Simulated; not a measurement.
## Cs2O2, pressure series

Take Cs2O2 (space group Immm, No. 71; a = 4.3777 Å, b = 6.5867 Å, c = 7.6433 Å; a cell from a computed database, its experimental status unchecked; with O–O pairs, as in a peroxide) as the base.

Cell and atoms are relaxed at each pressure.

The values are results of PBE (plane waves to 420 eV, PAW, spin-orbit coupling left out), earlier PAW set, not measurements.

```csv
pressure (GPa),volume per atom (Å³/atom)
-1,29.547
0,27.549
0.3,?
0.7,26.657
1.5,25.834
3,24.620
5,23.376
7.5,22.166
10,21.191
```

### Question
Fit the third-order Birch–Murnaghan form P(V) = (3B₀/2)[(V₀/V)^(7/3) − (V₀/V)^(5/3)]·[1 + (3/4)(B₀′ − 4)((V₀/V)^(2/3) − 1)] (squares taken in P) to the rows shown and predict the withheld row.

### Answer
Least squares on the printed values gives V₀ = 27.637 Å³/atom, B₀ = 19.2 GPa, B₀′ = 5.1; this predicts 27.226 Å³/atom, and the run gives 27.144 Å³/atom, 0.082 lower.

Load acts through the strain it causes; cell and atoms are relaxed under it. Whether these cells are dynamically stable was not tested. No other phases were tried under pressure.

The program is an electronic-structure code.
